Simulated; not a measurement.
The parent structure is Mg$_{2}$Ge in the anti-fluorite structure (space group Fm-3m, No. 225; a = 6.421 Å).

Now apply this change: a negative pressure, −2 GPa.

Levels (PAW): PBE (420 eV, without spin-orbit coupling); PBE+SOC (420 eV, with spin-orbit coupling).

The geometry is relaxed with PBE.

| Property | Value |
|---|---|
| PBE smallest direct gap | 0.71 eV |
| PBE lowest conduction level above the VBM at special points | X 0.20 eV; U 0.68 eV; K 0.68 eV; Γ 0.71 eV |

**Question.** How does going to PBE+SOC change the smallest direct gap, lowest conduction level above the VBM at special points and hole mass?

**Answer.** The smallest direct gap falls by 0.06 eV, from 0.71 eV to 0.65 eV; the lowest conduction level above the VBM at special points goes from X 0.20 eV; U 0.68 eV; K 0.68 eV; Γ 0.71 eV to X 0.14 eV; U 0.61 eV; K 0.61 eV; Γ 0.65 eV; the hole mass (degenerate bands, along [100]) comes out as 0.070, 0.33 mₑ (at Γ). The threefold valence maximum splits by Δso ≈ 0.19 eV.

Single points use the geometry relaxed with PBE. Differences between runs with and without spin-orbit coupling are approximate. Load acts through the strain it causes; cell and atoms are relaxed under it. Effective masses come from finite differences of ±0.01 Å⁻¹. No phonon test of stability was made. The zero or small gap of Mg2Ge can change with the level of theory.
